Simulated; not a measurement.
(AlP)6/(GaP)6 zinc blende (001) superlattice on Si -3.0%, space group P-4m2.

```xyz
24
Lattice="3.7530 0.0000 0.0000 0.0000 3.7530 0.0000 0.0000 0.0000 34.0683" Properties=species:S:1:pos:R:3 pbc="T T T"
Al     0.0000     0.0000    -0.0161
P      1.8765     0.0000     1.4066
Al     1.8765     1.8765     2.8295
P      0.0000     1.8765     4.2523
Al     0.0000     0.0000     5.6749
P      1.8765     0.0000     7.0976
Al     1.8765     1.8765     8.5202
P      0.0000     1.8765     9.9429
Al     0.0000     0.0000    11.3656
P      1.8765     0.0000    12.7885
Al     1.8765     1.8765    14.2113
P      0.0000     1.8765    15.6296
Ga     0.0000     0.0000    17.0502
P      1.8765     0.0000    18.4665
Ga     1.8765     1.8765    19.8825
P      0.0000     1.8765    21.2988
Ga     0.0000     0.0000    22.7152
P      1.8765     0.0000    24.1317
Ga     1.8765     1.8765    25.5482
P      0.0000     1.8765    26.9647
Ga     0.0000     0.0000    28.3810
P      1.8765     0.0000    29.7970
Ga     1.8765     1.8765    31.2133
P      0.0000     1.8765    32.6339
```

These are PBE (plane waves to 420 eV, PAW) values and carry that method's errors. No spin–orbit coupling; PBE gaps are too small against experiment. Its k-point mesh 6×6×1, Fermi–Dirac width 0.01 eV.

Q: List the levels next to the gap at Γ of this cell's own (folded) zone, from the top of the valence band (the table ends after a fixed count of bands, which can cut a degenerate set).

A: 
| band | E − E_v (eV) |
|---|---|
| v4 | -0.347 |
| v3 | -0.347 |
| v2 | 0.000 |
| v1 | 0.000 |
| c1 | 1.385 |
| c2 | 1.632 |
| c3 | 1.930 |
| c4 | 2.013 |
